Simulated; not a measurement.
Consider Nb$_{4}$AlC$_{3}$ (space group P6_3/mmc, No. 194; a = 3.121 Å, c = 24.137 Å; a cell from a computed database, its experimental status unchecked).

Level of theory: Kohn–Sham DFT with the PBEsol functional, run with PAW and 420 eV plane waves, without spin-orbit coupling.

Base values:

```
Quantity   Result
--------  -------
Pressure  0.0 GPa
Band gap     zero
```

The change: the cell is scaled by 1.0530 in all directions, atoms relaxed at fixed cell.

Problem. Estimate the effect on the energy relative to the base.

Solution. The energy increases by 192 meV/atom.

Problem. What does the calculation give for the largest internal atomic displacement after the change?

Solution. The largest internal atomic displacement is 0.166 Å.

Problem. How does this affect the pressure?

Solution. The pressure (mean of the normal stresses, compression positive) goes from zero to -24.9 GPa.

Problem. What does the calculation give for the band gap after the change?

Solution. The band gap is still zero.

The cells carry an imposed strain or load. No phonon test of stability was made. All final runs are without spin polarisation.
